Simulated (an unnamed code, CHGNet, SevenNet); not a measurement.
SrBrF (P4/nmm, No. 129; start mp-23024): properties by level of theory

```tsv
level (code)	lattice parameter a (Å)	c axis length (Å)
CHGNet 0.3.0 (CHGNet)	4.194	7.898
CHGNet-r²SCAN (CHGNet)	4.167	___
SevenNet-0 (SevenNet)	4.256	7.518
SevenNet-l3i5 (SevenNet)	4.232	___
PBEsol (unnamed code)	4.176	___
```

Task: Complete the blanks.

Result: 
- CHGNet-r²SCAN (CHGNet), c axis length (Å): 7.747
- SevenNet-l3i5 (SevenNet), c axis length (Å): 7.673
- PBEsol (unnamed code), c axis length (Å): 7.302

Caveats: the relaxation could not lower the start's symmetry, so the cell can be a saddle point above a distorted one (CHGNet 0.3.0, CHGNet-r²SCAN, SevenNet-0, SevenNet-l3i5, PBEsol). The unnamed code's density-functional and Hartree–Fock values are scalar-relativistic unless marked +SOC, with PAW data made under PBE.

The computed numbers hold no vibrational or temperature effects.

A start named mp-… is a Materials Project structure, which can be a computed phase never made.
